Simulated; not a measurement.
PtS₂ (P-3m1) (unnamed code with spin-orbit coupling). The cell relaxed with PBE+D3(BJ):

```cif
data_PtS2
_chemical_formula_sum 'Pt1 S2'
_space_group_name_H-M_alt 'P 1'
_space_group_IT_number 1
_cell_length_a 3.58355
_cell_length_b 3.58355
_cell_length_c 4.65514
_cell_angle_alpha 90.000
_cell_angle_beta 90.000
_cell_angle_gamma 120.000
loop_
_space_group_symop_operation_xyz
  'x, y, z'
loop_
_atom_site_label
_atom_site_type_symbol
_atom_site_fract_x
_atom_site_fract_y
_atom_site_fract_z
_atom_site_occupancy
Pt1 Pt 0.00000 0.00000 0.00000 1
S1 S 0.66667 0.33333 0.74088 1
S2 S 0.33333 0.66667 0.25912 1
```

Q: PBE resolves no band gap in this cell. What does r2SCAN give in a cell relaxed with r2SCAN+D4?

A: r2SCAN: band gap 0.93 eV, electron mass 0.39 mₑ . Its cell has c = 5.21 Å against 4.66 Å above, so the layers lie further apart, and the two gaps differ by geometry as well as by functional. If r2SCAN in its own cell is right, PBE in the PBE+D3(BJ) cell fails in kind, and carrier masses and densities can't be taken from it.

The comparison is between levels of theory, not with measurement.

Computed structure with no diffraction record at hand here (it may be known, metastable or hypothetical): PtS2 (P-3m1).
